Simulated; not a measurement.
Method: PBE (plane waves to 420 eV, PAW).

Planar average of the electrostatic potential across the slab, in eV from the Fermi level, for F on the 1x1 (0001) surface of hexagonal WC (cut with top plane W), one in a 1x1 cell, started at the site 'bridge W-W (span 2.9 Å)':

(z (Å), V (eV)): (5.54, 4.88); (5.83, 4.88); (6.12, 4.88); (6.42, 4.87); (6.71, 4.85); (7.00, 4.80); (7.29, 4.72); (7.58, 4.53); (7.88, 4.17); (8.17, 3.43); (8.46, 1.96); (8.75, -0.93); (9.04, -6.99); (9.33, -14.80); (9.62, -20.10); (9.92, -20.33); (10.21, -15.71); (10.50, -9.55); (10.79, -8.31); (11.08, -10.03); (11.38, -8.59); (11.67, -6.95); (11.96, -11.62); (12.25, -18.26); (12.54, -21.47); (12.83, -19.40); (13.12, -13.20); (13.42, -7.41); (13.71, -7.95); (14.00, -9.80); (14.29, -8.13); (14.58, -7.54); (14.88, -13.22); (15.17, -19.41); (15.46, -21.48); (15.75, -18.29); (16.04, -11.64); (16.33, -6.91); (16.62, -8.57); (16.92, -10.23); (17.21, -8.71); (17.50, -10.00); (17.79, -16.29); (18.08, -21.14); (18.38, -21.34); (18.67, -16.58); (18.96, -9.08); (19.25, -5.10); (19.54, -5.95); (19.83, -5.29); (20.12, -1.84); (20.42, 3.20); (20.71, 4.86); (21.00, 5.26); (21.29, 5.38); (21.58, 5.42); (21.88, 5.44); (22.17, 5.44); (22.46, 5.44); (22.75, 5.44); (23.04, 5.44); (23.33, 5.44); (23.62, 5.44); (23.92, 5.44); (24.21, 5.44)

Slab: 8 atoms, 8.4 Å thick at the start under the adsorbate (thin: gaps and levels are the slab's own); k 12x12x1, smearing 0.1 eV, dipole-corrected; 3 atoms held, the rest relaxed; symmetry of the start imposed; no spin, no spin-orbit, no U, no dispersion correction. At the end it is bonded to 2 W. In PBE this state lies 0.03 eV over the lowest of the starts that converged ('hollow W-W-W').

The surface cell has an area of 7.39 Å². What dipole along the normal does the step between the two vacuum levels imply?

the top vacuum level lies 0.56 eV above the bottom one; p = −ε₀ A ΔV (ε₀ = 0.005526 e/(V·Å)) gives -0.02 e·Å a cell.
